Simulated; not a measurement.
Density of states of KNbO3 (Pm-3m) above the conduction band minimum, PBEsol with spin-orbit coupling, rigid bands run with an electronic-structure code; cell volume 63.4 Å³.

(energy from edge (eV), 10⁻³ states/eV/cell): (0.006, 19.3); (0.031, 67.1); (0.056, 139); (0.081, 211); (0.106, 279); (0.131, 369); (0.156, 496); (0.181, 564); (0.206, 574); (0.231, 583); (0.256, 594); (0.281, 604); (0.319, 622); (0.344, 629); (0.369, 642); (0.394, 652); (0.419, 660); (0.444, 670); (0.469, 680); (0.494, 693); (0.519, 701); (0.544, 714); (0.569, 724); (0.594, 735)

What effective density of states at 300 K does this give (∫ g(E) exp(−E/k_BT) dE, both spins, divided by the cell's size)?

2.6e19 cm⁻³, a density-of-states mass of 1.02 mₑ, valleys and band degeneracy included.

Geometry: cell and atoms relaxed with PBEsol.

KNbO3 (Pm-3m): a high-temperature phase held by its symmetry.
